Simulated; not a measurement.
Start from CsPbBr3 in the cubic perovskite structure (space group Pm-3m, No. 221; a = 6.0028 Å).

(Cell as relaxed with PBE.)

Levels (PAW, earlier PAW set): PBE (420 eV, spin-orbit coupling left out); r2SCAN (500 eV, no SOC).

Each level relaxes its own structure.

```csv
base,PBE,r2SCAN
volume per atom,43.26 Å³,41.87 Å³
lattice parameter a,6.003 Å,5.938 Å
band gap,1.79 eV,2.05 eV
```

Perturbation: full substitution Cs → Ba; the structure is relaxed again.

```tsv
quantity	PBE	r2SCAN
shortest interatomic distance	2.982 Å	(withheld)
band gap	zero	(withheld)
```

Problem. What does r2SCAN give?

Solution. 
- shortest interatomic distance, r2SCAN: 2.957 Å
- band gap, r2SCAN: zero

PBE's shortest interatomic distance lies 0.025 Å above r2SCAN's (0.8 %); the two agree on the band gap. Neither level is exact; r2SCAN is the comparison here, not a measurement.

With Pb present, leaving out spin-orbit coupling can change the band edges. No phonon test of stability was made. As relaxed here, BaPbBr3 is a hypothetical phase, not in the database extracts checked. The final runs are not spin-polarised. An odd electron count without spin: BaPbBr3. Many cubic perovskites are stable only at high temperature; tilts and polar distortions were not tested. This is not the structure that CsPbBr3 has at room temperature and ambient pressure.
